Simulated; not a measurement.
Terminations of the (111) surface of fcc Ni, ferromagnetic, measured from the surface 'clean 1x1'. Atoms come from or go to: Cl: ½ Cl2(g), Ga: alpha gallium, Ge: germanium, I: ½ I2(g), Ir: fcc Ir, Mg: hcp Mg, Mn: fcc-type Mn, layered antiferromagnet, Ni: fcc Ni, ferromagnetic, Pb: fcc Pb, Si: silicon, Zn: hcp Zn. ΔE is the energy of forming the row's surface from that one (negative: more stable at these reservoirs); the vacuum level's shift is aligned on the shared bottom. No zero-point or thermal terms. These are constructed structures in small cells; real faces may alloy, dewet or reconstruct in larger ones, and not all known structures of the face are among them. Slabs of about 10 Å with all that they carry, Fermi-Dirac smearing of 0.1 eV. Bottom of the slabs: a bare face, its two planes held. Relaxed from the named starts with such symmetry as they have, on meshes of like density; energies extrapolated to zero smearing; no spin-orbit coupling, no U. Spin-polarised runs, if any, are marked in brackets, and their order is one that fits the cell; the others ran without spin. Where a second, spin-polarised start was run, the lower counts. A dash marks a value that is undefined for that row (no clear gap, or no work function of a gapped slab) or was not read reliably on its mesh.

Level of theory: PBE (plane waves to 420 eV, PAW).

| surface | atoms added per 1x1 | ΔE per 1x1 (eV) | shift of the vacuum level (eV) | work function (eV) |
|---|---|---|---|---|
| a pseudomorphic layer of Ga in the host's stacking [spin, 3.4 μB a cell] | +1 Ga | -0.27 | -1.08 | 3.98 |
| p(2x2) layer of I, one a cell, on the site that continues the host's stacking [spin, 15.5 μB a cell] | +0.25 I | -0.46 | -0.71 | 4.35 |
| one added row of Ni in 4 [spin, 16.5 μB a cell] | +0.25 Ni | 0.18 | -0.61 | 4.45 |
| a layer of Ge in place of the third plane [spin, 2.4 μB a cell] | +1 Ge, -1 Ni | 0.84 | 0.11 | 5.18 |
| (√3x√3)R30°, one Ni adatom [spin, 12.5 μB a cell] | +0.333 Ni | … | -1.40 | 3.66 |
| (√3x√3)R30° layer of Cl, one a cell, on the site that continues the host's stacking [spin, 11.8 μB a cell] | +0.333 Cl | … | 0.00 | 5.06 |
| a pseudomorphic layer of Mn in the other hollow [spin, 5.3 μB a cell] | +1 Mn | 0.50 | 0.00 | 5.07 |
| a layer of Ir in place of the third plane [spin, 3.3 μB a cell] | +1 Ir, -1 Ni | 0.64 | -0.02 | 5.04 |
| a pseudomorphic layer of Mg in the host's stacking [spin, 3.5 μB a cell] | +1 Mg | 0.62 | -0.89 | 4.17 |
| p(2x2) layer of Pb, one a cell, on the site that continues the host's stacking [spin, 14.6 μB a cell] | +0.25 Pb | … | -1.19 | 3.88 |
| (√3x√3)R30° surface alloy, Zn on one Ni site of the top plane [spin, 10.3 μB a cell] | -0.333 Ni, +0.333 Zn | … | -0.15 | 4.92 |
| a layer of Si in place of the second plane [spin, 2.1 μB a cell] | -1 Ni, +1 Si | … | -0.13 | 4.93 |

**Question.** Complete the blanks.

**Answer.** 
- (√3x√3)R30°, one Ni adatom [spin, 12.5 μB a cell], ΔE per 1x1 (eV): 0.40
- (√3x√3)R30° layer of Cl, one a cell, on the site that continues the host's stacking [spin, 11.8 μB a cell], ΔE per 1x1 (eV): -0.68
- p(2x2) layer of Pb, one a cell, on the site that continues the host's stacking [spin, 14.6 μB a cell], ΔE per 1x1 (eV): -0.24
- (√3x√3)R30° surface alloy, Zn on one Ni site of the top plane [spin, 10.3 μB a cell], ΔE per 1x1 (eV): -0.29
- a layer of Si in place of the second plane [spin, 2.1 μB a cell], ΔE per 1x1 (eV): -0.48
